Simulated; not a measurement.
Start from CuCl in the zinc blende structure (space group F-43m, No. 216; a = 5.424 Å). Axes: x, y, z lie along the cube axes.

Level of theory: PBE, PAW, 420 eV (no spin-orbit coupling).

Free-standing slabs (2 atom(s) a layer) normal to [110] with 15 Å of vacuum; in-plane cell held at bulk.

One change was made to it. Results:

The gap character amounts to direct at Γ; the band gap goes up by 0.59 eV, from 0.53 eV to 1.12 eV.

What was done to the base?
A. 5 layers
B. 6 layers
C. 1 layer
D. 4 layers

A, 5 layers. For comparison, the band gap in the other runs: 6 layers gives 1.54 eV; 1 layer gives 2.51 eV; 4 layers gives 1.77 eV.

Stability against distortions was not tested. No Hubbard U is applied. All final runs are without spin polarisation. Labels are those of the standard path for the cell's own space group.
